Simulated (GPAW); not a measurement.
Worked example: self-consistent single point of the (001) slab of BiTeBr (cut from a parent of space group no. 156; 3 atoms in the cell) in GPAW.

Method of the run: PBE, GPAW PAW datasets PBE (gpaw-data 1.0.1) (plane waves; GPAW).

The change in words: lattice scaled in the plane by 0.98. Reference geometry:
```
BiBrTe
1.0
    4.33592     0.00000     0.00000
   -2.16796     3.75502     0.00000
    0.00000     0.00000    19.59460
Bi Te Br
1 1 1
Direct
  0.00000   0.00000   0.50321
  0.33333   0.66667   0.59172
  0.66667   0.33333   0.40828
```

Reference input (self-consistent single point, DFT PBE, plane waves, GPAW PAW datasets PBE (gpaw-data 1.0.1)): mode = pw; ecut = 550 eV; xc = PBE; kpts = 9 9 1; mesh shift (steps) = 0 0 0; occupations.name = methfessel-paxton; occupations.width = 0.2 eV; occupations.order = 0; nbands = -9; convergence.density = 1e-05 e/electron; symmetry.symmorphic = false; symmetry.tolerance = 0.0005. This run's input differs from it in these lines:

```diff
@@ -5,4 +5,4 @@
 atoms = Atoms(['Bi', 'Te', 'Br'],
-              cell=[[4.335919, 0.000000, 0.000000],
-                    [-2.167959, 3.755016, 0.000000],
+              cell=[[4.249201, 0.000000, 0.000000],
+                    [-2.124600, 3.679916, 0.000000],
                     [0.000000, 0.000000, 19.594600]],
```

Log, with long lists cut:

```
     iter     time        total  log10-change:
                         energy   eigst   dens
iter:   1 --:--:--   -11.245893
iter:   2 --:--:--   -11.165152   -1.87  -1.25
iter:   3 --:--:--   -10.957227   -2.16  -1.30
iter:   4 --:--:--   -10.960325   -2.96  -1.58
iter:   5 --:--:--   -10.969773c  -2.69  -1.67
iter:   6 --:--:--   -10.958795c  -3.54  -2.01
iter:   7 --:--:--   -10.956976c  -3.63  -2.22
iter:   8 --:--:--   -10.955333c  -4.24  -2.39
iter:   9 --:--:--   -10.954494c  -4.46  -2.66
   [... 4 lines left out ...]
iter:  14 --:--:--   -10.954557c  -6.50  -3.69
iter:  15 --:--:--   -10.954556c  -6.88  -3.83
iter:  16 --:--:--   -10.954555c  -7.22  -3.88
iter:  17 --:--:--   -10.954555c  -7.35  -3.91
iter:  18 --:--:--   -10.954554c  -7.66c -3.94
iter:  19 --:--:--   -10.954554c  -7.54c -3.97
iter:  20 --:--:--   -10.954554c  -8.53c -4.28
iter:  21 --:--:--   -10.954553c  -8.29c -4.36
iter:  22 --:--:--   -10.954553c  -8.93c -4.83
iter:  23 --:--:--   -10.954553c  -9.74c -5.04c
Converged after 23 iterations.

Dipole moment: (-0.949953, 0.548456, 0.105189) |e|*Ang

Energy contributions relative to reference atoms: (reference = -840541.314116)

Kinetic:        +34.490091
Potential:      -33.418907
External:        +0.000000
XC:             -10.668533
Entropy (-ST):   -0.000000
Local:           -1.357204
SIC:             +0.000000
--------------------------
Free energy:    -10.954553
Extrapolated:   -10.954553

Showing only first 2 kpts
 Kpt  Band  Eigenvalues  Occupancy
  0    12     -3.13657    2.00000
  0    13     -3.13656    2.00000
  0    14     -1.17221    0.00000
  0    15     -0.21813    0.00000

  1    12     -3.23520    2.00000
  1    13     -2.88334    2.00000
  1    14     -0.71067    0.00000
  1    15     -0.14483    0.00000

Fermi level: -1.98641

Gap: 1.662 eV
Transition (v -> c):
   [... lines left out ...]
Direct gap: 1.964 eV
Transition at: (s=0, k=0, n=13, [0.00, 0.00, 0.00])
Energy (eV): -10.954553

Forces in eV/Ang:
  0 Bi   -0.00000   -0.00000   -0.34348
  1 Te   -0.00000    0.00000    0.40146
  2 Br   -0.00000    0.00000   -0.05945

Stress tensor:
    -0.004131     0.000000     0.000000
     0.000000    -0.004131     0.000000
     0.000000     0.000000    -0.002570
Stress (GPa, Voigt): [-0.6619 -0.6619 -0.4118  0.      0.      0.    ]
```

The run converged in 23 iterations. GPAW prints stress with tension positive. Against the reference run the free energy goes up by 8.6 meV/atom and the largest force goes from 0.217 to 0.401 eV/Å.

The starting cell comes from a database of computed structures (which also holds hypothetical and non-ambient phases and stackings), without a prior relaxation at this level. The slab is cut from that crystal, and its faces are unrelaxed. Its lattice was rescaled in the plane by a random factor within 2.5 % of one. For this run, on top of that: lattice scaled in the plane by 0.98. Spin-orbit coupling is off. Spin polarisation is off, though cut faces can carry moments. The two faces of this cut differ, and no dipole correction was used. The log's line on a gap gives a spacing of levels on this mesh, which the program prints for metals too.

Cost on one core of a shared machine: roughly 40 s.
